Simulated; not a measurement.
Structures of equal composition on the (111)B surface of zinc-blende BN (N plane on top): 2x2 In adatom at H3; 2x2 In adatom at T4. The slabs share one bottom face, and each structure is named by its start. These are constructed structures in small cells; real faces may alloy, dewet or reconstruct in larger ones, and not all known structures of the face are among them. Slabs of about 11 Å with all that they carry, Fermi-Dirac smearing of 0.025 eV. Bottom of the slabs: H caps on 3 of the 4 sites, the fourth left bare. Gaps are those of the whole slab, with the states of both faces, not of the top face alone. Relaxed from the named starts with such symmetry as they have, on meshes of like density; energies extrapolated to zero smearing; no spin-orbit coupling, no U. Spin-polarised runs, if any, are marked in brackets, and their order is one that fits the cell; the others ran without spin. Where a second, spin-polarised start was run, the lower counts.

Host crystal: zinc-blende BN, with a band gap (PBE, scalar-relativistic without spin-orbit coupling).

The numbers are results of PBE (plane waves to 420 eV, PAW), not measurements.

Task: Rank these by energy per 1x1 cell (lowest first), as PBE gives it.

Result: 2x2 In adatom at H3 (0.000 eV, gap 0.28 eV on the mesh), 2x2 In adatom at T4 (0.013 eV, gap 0.29 eV on the mesh)
